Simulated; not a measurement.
# Antifluorite Rb₂S

Computed with Hartree–Fock (PAW).

Run with plane-wave cutoff 460 eV, 6×6×6 k mesh, Fermi–Dirac smearing 0.01 eV, scalar-relativistic PAW data made under PBE.

Cell (relaxed at this level):

Rb2S is taken in the cubic space group Fm-3m (No. 225), the anti-fluorite structure, Pearson symbol cF12. Lattice parameters: a = 8.0505 Å, b = 8.0505 Å, c = 8.0505 Å, α = 90.00°, β = 90.00°, γ = 90.00°. Rb on 8c is surrounded by 4 S at 3.486 Å (tetrahedral). S on 4a is surrounded by 8 Rb at 3.486 Å (cubic). (Neighbours: up to the widest gap in distance over summed covalent radii, below 1.35, at either atom; cation-cation and far metal-metal contacts left out.)
(The calculation used a cell of 3 atoms; values per cell refer to that cell.)

For antifluorite Rb₂S, the bulk modulus is 15.0 GPa. The band gap is 8.08 eV (on the SCF k mesh) and the smallest direct gap on the k points sampled comes out as 8.36 eV. The pressure derivative B′ of the bulk modulus is 4.5.

Note: the cell is over a tenth larger than the published one: the level's own overestimate first of all, though another phase or state, or a fault of the published cell, is possible.

Spin–orbit coupling is not included.

The computed numbers hold no vibrational or temperature effects.

Cost on a shared machine: around 27 core-minutes (rough).
